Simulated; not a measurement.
Cost and result by functional for the adsorption energy of Cl on the 1x1 (100) surface of rock-salt TiC (cut with top plane C + Ti), one in a 2x2 cell, started at the site 'bridge C-Ti (span 2.2 Å)', in the program (plane waves, PAW). Single points on the PBE structure, on one kind of machine; costs are rough ratios of the slab run's core time (references not counted) to the cheapest single point. r2SCAN's cost holds its higher cutoff (500 against 420 eV). Differences are taken against r2SCAN for comparison alone: no measured value is at hand, so the table doesn't rank accuracy.

Slab: 33 atoms, 6.6 Å thick at the start under the adsorbate (thin: gaps and levels are the slab's own); k 5x5x1, smearing 0.1 eV, dipole-corrected; 16 atoms held, the rest relaxed; symmetry of the start imposed; no spin, no spin-orbit, no U, no dispersion correction. At the end it is bonded to Ti. In PBE it is, or lies within 0.03 eV of, the lowest of the starts that converged. These notes are the PBE run's. Adsorption energies are against ½ Cl2(g). A negative adsorption energy means that the adsorbate is more stable on the surface than in its reference.

```csv
functional,relative cost,adsorption energy (eV),less r2SCAN (eV)
RPBE,1,-0.81,0.33
r2SCAN,2,-1.14,0.00
PBE (the relaxed run's value),–,-0.90,0.24
```

The values span 0.33 eV, while the single points' costs differ by a factor of roughly 2. Differences are of unrounded values.

The program is a quantum-chemistry and plane-wave code.
